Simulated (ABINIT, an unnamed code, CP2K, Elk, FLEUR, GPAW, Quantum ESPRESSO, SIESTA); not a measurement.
Code comparison for K2S (Fm-3m, 3 atoms in the cell)

Self-consistent single point, at a second geometry (lattice scaled by 0.98). First geometry:

```yaml
crystal:
  lattice:
    - [0.00000, 3.79850, 3.79850]
    - [3.79850, 0.00000, 3.79850]
    - [3.79850, 3.79850, 0.00000]
  atoms:
    - { symbol: K, position: [0.75000, 0.75000, 0.75000] }
    - { symbol: K, position: [0.25000, 0.25000, 0.25000] }
    - { symbol: S, position: [0.00000, 0.00000, 0.00000] }
```

Shared settings, as the unnamed code writes them: kpoints.mp_grid.grid = 5 5 5; scf.occupations.method = fermi_dirac; scf.occupations.width = 0.01 eV. Potentials and cutoffs stand in the table.

| code | model | ΔF from the first geometry (meV/atom) | pressure (GPa) | gap on the mesh (eV) | cutoff |
|---|---|---|---|---|---|
| SIESTA | GGA PBE, numerical atomic orbitals DZP, PseudoDojo PBE standard norm-conserving potentials (rewritten from UPF to PSML) | -10.4 | -0.09 | 2.083 | grid 300 Ry |
| CP2K | PBE, GPW, DZVP-MOLOPT-SR-GTH basis, GTH-PBE potentials (GTH_POTENTIALS) | -4.8 | 0.19 | 2.414 | grid 500 Ry |
| Quantum ESPRESSO | PBE, PSlibrary PAW (PBE) pseudopotentials | -5.3 | 0.01 | 2.349 | 50 Ry |
| ABINIT | PBE, PAW (JTH v2.0 PBE PAW) | -4.4 | 0.18 | 2.346 | 21 Ha |
| FLEUR | PBE, all-electron FLAPW (FLEUR), scalar-relativistic valence | -4.3 | – | 2.370 | Kmax 3.8 1/bohr |
| GPAW | PBE, GPAW PAW datasets PBE (gpaw-data 1.0.1) | -5.5 | 0.11 | 2.350 | 600 eV |
| Elk | PBE, all-electron FP-LAPW, Elk's shipped species files, APW+lo basis with extra local orbitals | -4.5 | – | 2.354 | rgkmax 7.5 |
| unnamed code | PBE, PAW files | -5.3 | 0.13 | 2.348 | default |

A dash marks a value that a program does not give, or that is left out as unsure.

Gaps are read on the mesh.

The spread over the programs that give each value: ΔF from the first geometry within 6.1 meV/atom; pressure within 0.28 GPa; gap on the mesh within 0.331 eV.

SIESTA and CP2K use small atom-centred bases, whose incompleteness enters pressures, forces and empty levels differently from a plane-wave cutoff. FLEUR and Elk treat all electrons, but the usual bases taken here (sphere radii, linearisation, local orbitals, empty states) were not tested for convergence, so the values are no reference for the others. The unnamed code's pressure is given at a fixed set of plane waves, as the other plane-wave codes print theirs. In the gap, SIESTA (by 0.265) lies more than 0.12 eV from the median of the plane-wave programs.

The starting cell comes from a database of computed structures (which also holds hypothetical and non-ambient phases and stackings), without a prior relaxation at this level. Its lattice was rescaled by a random factor within 2.5 % of one. For this run, on top of that: lattice scaled by 0.98.

Keys are those of the unnamed code.
